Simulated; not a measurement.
Sn, response to strain

Base system: Sn in the diamond structure (space group Fd-3m, No. 227; relaxed with 0.1 eV smearing).

```
Sn
1.0
    0.00000     3.32808     3.32808
    3.32808     0.00000     3.32808
    3.32808     3.32808     0.00000
Sn
2
Direct
  0.00000   0.00000   0.00000
  0.25000   0.25000   0.25000
```

Cartesian axes are those of the cell as printed.

Strains are applied to the cell and any free atomic positions relax; under biaxial strain the out-of-plane vector relaxes too.

Calculations: PBE (plane waves to 420 eV, PAW, no SOC).

```json
[
 {"biaxial strain, plane normal [111], relaxed out of plane (%)": "-2.5", "out-of-plane strain (%)": "1.41"},
 {"biaxial strain, plane normal [111], relaxed out of plane (%)": "-2.08", "out-of-plane strain (%)": "1.16"},
 {"biaxial strain, plane normal [111], relaxed out of plane (%)": "-1.67", "out-of-plane strain (%)": "0.92"},
 {"biaxial strain, plane normal [111], relaxed out of plane (%)": "-1.25", "out-of-plane strain (%)": "?"},
 {"biaxial strain, plane normal [111], relaxed out of plane (%)": "-0.83", "out-of-plane strain (%)": "0.45"},
 {"biaxial strain, plane normal [111], relaxed out of plane (%)": "-0.42", "out-of-plane strain (%)": "0.21"},
 {"biaxial strain, plane normal [111], relaxed out of plane (%)": "0", "out-of-plane strain (%)": "0.00"}
]
```

Question: Fit ε⊥ = −νε + γε² (strains in %) to the rows shown and predict the withheld row.

Answer: Least squares on the printed values gives ν = 0.52 (the biaxial Poisson response) and γ = 0.017 (largest residual 0.01 %); this predicts 0.68 %, and the run gives 0.69 %, in agreement.

No phonon test of stability was made.

The program is a quantum-chemistry and plane-wave code.
